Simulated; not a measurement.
**By hand: energy of the reaction between neutral defects in Si (diamond, Fd-3m)**

We look at the energy of the reaction between neutral defects in Si (diamond, Fd-3m). Reaction: cell B + Si (diamond) → cell A. Negative: the products are lower in energy.

A: a supercell of 64 sites of Si (diamond, Fd-3m) with Fe off the lattice sites (10 Si at 2.41–2.73 Å); spin state with PBE: net moment 2.0 μB a cell.

B: a supercell of 64 sites of Si (diamond, Fd-3m) with Fe on a Si site (4 Si at 2.26 Å); spin state with PBE: no moments.

Setting: static, neutral cells (PAW) whose structures rest at the PBE level. The program runs with its default PAW set. Other levels take these structures. The lattices are those relaxed with PBE, so at other levels the solids can be strained, which adds to the spread. Larger cells are relaxed from a start prepared with the learned potential CHGNet till forces fall under 0.03 eV/Å, which some starts already meet. A dispersion term (D3(BJ), or D4 for r2SCAN) was computed beside these levels and is taken off wherever the name lacks it. No search over spin orders was made beyond those shown. Cell A has symmetry P-43m within 0.02 Å and got no random move, so less symmetric positions, which may lie lower, weren't tried. Cell B has symmetry P-43m within 0.02 Å and got no random move, so less symmetric positions, which may lie lower, weren't tried.

Total energies of the cells in eV, at zero smearing width. They compare only within one column; the weights balance every element.

```csv
cell,atoms,weight,PBE,RPBE
A: Si:Fe_i,65,+1,-45170.82959,-45373.44396
B: Si:Fe_Si,64,−1,-44534.48569,-44734.09555
Si (diamond),64,−1/64,-40691.69042,-40889.60060
```

PBE: (-45170.82959) − (-44534.48569) − 1/64 × (-40691.69042) = -0.536 eV.

RPBE: (-45373.44396) − (-44734.09555) − 1/64 × (-40889.60060) = -0.448 eV.

What follows from the PBE value: Per mole of the reaction as written, -0.536 eV × 96.485 = -51.7 kJ.
